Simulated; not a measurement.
S on the 1x1 (111) surface of fcc Ni, ferromagnetic, one in a 1x1 cell, energies for each (5.4 Å²). Energies are against ⅛ S8(g), without zero-point or thermal terms; each row is named by its start.

Computed with PBE (plane waves to 420 eV, PAW).

Slab: 4 Ni atoms (one a layer), 6.0 Å thick at the start under the adsorbate (thin: gaps and levels are the slab's own); k 14x14x1, smearing 0.1 eV, dipole-corrected; 2 atoms held, the rest relaxed; each run with such symmetry as its start has; spin-polarised, no spin-orbit, no U, no dispersion correction.

A negative adsorption energy means that the adsorbate is more stable on the surface than in its reference. Heights count from the host atoms within 0.3 Å of the top one.

```csv
starting site,E_ads (eV),height (Å),nearest host atom (Å),bonded to,Δ work function (eV),lateral drift (Å),moment (μB)
top Ni,0.19,2.17,Ni 2.17,Ni,-0.69,0.0,2.2
hollow Ni-Ni-Ni over Ni at depth 2.0 Å,0.21,1.79,Ni 2.29,3 Ni,-0.96,0.0,2.1
hollow Ni-Ni-Ni over Ni at depth 4.0 Å,0.20,1.78,Ni 2.29,3 Ni,-0.97,0.0,2.1
bridge Ni-Ni (span 2.5 Å),0.20,1.78,Ni 2.29,3 Ni,-0.97,0.7,2.1
```
